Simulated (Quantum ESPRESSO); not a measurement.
# Quick settings and what they miss: CaPdF₆ (R-3, 8 atoms in the cell)

Self-consistent single point.

```
CELL_PARAMETERS angstrom
      2.55945     1.47770     4.87076
     -2.55945     1.47770     4.87076
      0.00000    -2.95540     4.87076
ATOMIC_POSITIONS crystal
  Ca 0.50000 0.50000 0.50000
  Pd 0.00000 0.00000 0.00000
  F  0.38449 0.06381 0.78174
  F  0.61551 0.93619 0.21826
  F  0.78174 0.38449 0.06381
  F  0.21826 0.61551 0.93619
  F  0.06381 0.78174 0.38449
  F  0.93619 0.21826 0.61551
```

Level of theory: PBEsol, GBRV 1.5 ultrasoft (PBESOL) pseudopotentials (plane waves; Quantum ESPRESSO).

Base settings: ecutwfc = 40 Ry; ecutrho = 320 Ry; occupations = fixed; potentials = {Ca: ca_pbesol_v1.uspp.F.UPF, Pd: pd_pbesol_v1.4.uspp.F.UPF, F: f_pbesol_v1.4.uspp.F.UPF}; K_POINTS = automatic 6 6 6 0 0 0; nbnd = 40; conv_thr = 1e-10 Ry.

Tight run (finer mesh or higher cutoff; not a proven limit): ecutwfc: 40 Ry → 56 Ry; ecutrho: 320 Ry → 448 Ry; conv_thr: 1e-10 Ry → 7.3e-11 Ry; K_POINTS: automatic 6 6 6 0 0 0 → automatic 9 9 9 0 0 0. It gave top of the valence band (on the code's own zero) 2.87 eV; gap on the k-point mesh 2.19 eV; pressure 1.96 GPa; largest force (vector length) 0.270 eV/Å.

Quick runs, as changes from the base:
- A: the base itself
- B: ecutwfc: 40 Ry → 24 Ry; ecutrho: 320 Ry → 192 Ry; K_POINTS: automatic 6 6 6 0 0 0 → automatic 3 3 3 1 1 1
- C: ecutwfc: 40 Ry → 24 Ry; ecutrho: 320 Ry → 192 Ry; occupations: fixed → smearing; nbnd: 40 → default; smearing: default → fermi-dirac; degauss: default → 0.0099958 Ry
- D: ecutwfc: 40 Ry → 32 Ry; ecutrho: 320 Ry → 256 Ry; K_POINTS: automatic 6 6 6 0 0 0 → automatic 2 2 2 1 1 1
- E: ecutwfc: 40 Ry → 20 Ry; ecutrho: 320 Ry → 160 Ry; occupations: fixed → smearing; nbnd: 40 → default; pseudopotentials: {Ca: ca_pbesol_v1.uspp.F.UPF, Pd: pd_pbesol_v1.4.uspp.F.UPF, F: f_pbesol_v1.4.uspp.F.UPF} → {Ca: ca_lda_v1.uspp.F.UPF, Pd: pd_lda_v1.4.uspp.F.UPF, F: f_lda_v1.4.uspp.F.UPF}; K_POINTS: automatic 6 6 6 0 0 0 → automatic 8 8 8 1 1 1; smearing: default → methfessel-paxton; degauss: default → 0.036749 Ry [LDA (PZ)]
- F: ecutwfc: 40 Ry → 28 Ry; ecutrho: 320 Ry → 224 Ry; occupations: fixed → smearing; nbnd: 40 → default; K_POINTS: automatic 6 6 6 0 0 0 → automatic 4 4 4 0 0 0; smearing: default → fermi-dirac; degauss: default → 0.036749 Ry

Energies are extrapolated to zero smearing width, which holds to low order in the width alone (under cold and Methfessel-Paxton smearing the free energy itself is taken).

Dashes: time of B, under 30 s; energy of E, another energy zero.

Gaps are read on each run's own mesh, which may miss the band edges.

† marks runs with another functional, U, potentials or spin treatment: their distance from the tight run is not a convergence error alone.

The count of work is k-points × plane waves × bands × iterations; it is no time. Core times come from one kind of shared machine and are given to one figure; runs under 30 s give none.

The starting cell comes from a database of computed structures (which also holds hypothetical and non-ambient phases and stackings), without a prior relaxation at this level. Its lattice was rescaled by a random factor within 2.5 % of one.

| run | energy less tight (meV/atom) | pressure less tight (GPa) | largest miss in a force vector (eV/Å) | gap on the mesh less tight (eV) | count of work / tight | core time / tight (rough) |
|---|---|---|---|---|---|---|
| A | 4.5 | -0.41 | 0.002 | -0.014 | 0.19 | 0.3 |
| B | 1603.0 | -92.78 | 0.248 | -0.001 | 0.012 | – |
| C | 1616.4 | -93.38 | 0.257 | -0.102 | 0.084 | 0.1 |
| D | 99.3 | -9.43 | 0.021 | 0.154 | 0.0069 | 0.05 |
| E† | – | -239.62 | 1.810 | -0.292 | 0.14 | 0.1 |
| F | 477.8 | -29.96 | 0.557 | 0.050 | 0.041 | 0.06 |

Among the runs at the tight run's level, the energy misses run from 4.5 to 1616.4 meV/atom.
